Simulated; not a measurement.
A structure of (Y,La)N alloy cell LaYN2 (wurtzite start) off equilibrium:

```
CELL_PARAMETERS angstrom
      8.37368     0.00000     0.00000
      0.00000     7.17480     0.00000
      0.00000     0.00000     5.13510
ATOMIC_POSITIONS crystal
  La 0.99872 0.33957 0.93647
  Y  0.49982 0.32314 0.93837
  La 0.25128 0.83957 0.93647
  Y  0.75018 0.82314 0.93837
  Y  0.25018 0.17686 0.43837
  La 0.75128 0.16043 0.43647
  La 0.49872 0.66043 0.43647
  Y  0.99982 0.67686 0.43837
  N  0.01509 0.35151 0.44087
  N  0.49182 0.32161 0.43629
  N  0.23491 0.85151 0.44087
  N  0.75818 0.82161 0.43629
  N  0.25818 0.17839 0.93629
  N  0.73491 0.14849 0.94087
  N  0.51509 0.64849 0.94087
  N  0.99182 0.67839 0.93629
```

Computed with PBE (plane waves to 420 eV, PAW). Scalar-relativistic, without spin–orbit coupling. Its k-point mesh 3×4×4, Fermi–Dirac width 0.01 eV.

### Question
What forces act on the atoms (eV/Å, in the order given), and what is the pressure?

### Answer
```
atom      Fx      Fy      Fz
----  ------  ------  ------
La1   -0.001   0.014   0.044
Y2    -0.001  -0.035  -0.016
La3    0.001   0.014   0.044
Y4     0.001  -0.035  -0.016
Y5     0.001   0.035  -0.016
La6    0.001  -0.014   0.044
La7   -0.001  -0.014   0.044
Y8    -0.001   0.035  -0.016
N9     0.075   0.009  -0.051
N10    0.218   0.044   0.023
N11   -0.075   0.009  -0.051
N12   -0.218   0.044   0.023
N13   -0.218  -0.044   0.023
N14   -0.075  -0.009  -0.051
N15    0.075  -0.009  -0.051
N16    0.218  -0.044   0.023
```

Pressure: 0.48 GPa.
